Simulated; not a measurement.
## How the band gap of KF (Pm-3m, No. 221, 2 atoms in the cell; start mp-8454; a measured phase of this formula has another space group) moves with the method

No measured value is used here.

| level (code) | value (eV) |
|---|---|
| LDA | 6.48 (indirect) |
| PBEsol | 6.66 (indirect) |
| r²SCAN | (withheld) |
| HSE06 | 8.94 (indirect) |
| PBE0 | 9.70 (indirect) |
| r²SCAN0 | (withheld) |
| G0W0@PBEsol | 10.78 (indirect) |
| G0W0@PBEsol+SOC | 10.78 |

### Question
What belongs in the gaps?

### Answer

- r²SCAN, value (eV): 7.75 (indirect)
- r²SCAN0, value (eV): 10.29 (indirect)

Computed values are for a static lattice.  G0W0@PBEsol, G0W0@PBEsol+SOC: a quasiparticle level at a band edge is in doubt. G0W0@PBEsol+SOC: spin–orbit coupling enters as the shift of the gap found with a semilocal functional. Values are at the PBEsol cell. Cutoffs and k meshes differ between the levels. The program's density-functional and Hartree–Fock values are scalar-relativistic unless marked +SOC, with PAW data made under PBE.

A start named mp-… is a Materials Project structure, which need not be a measured phase.
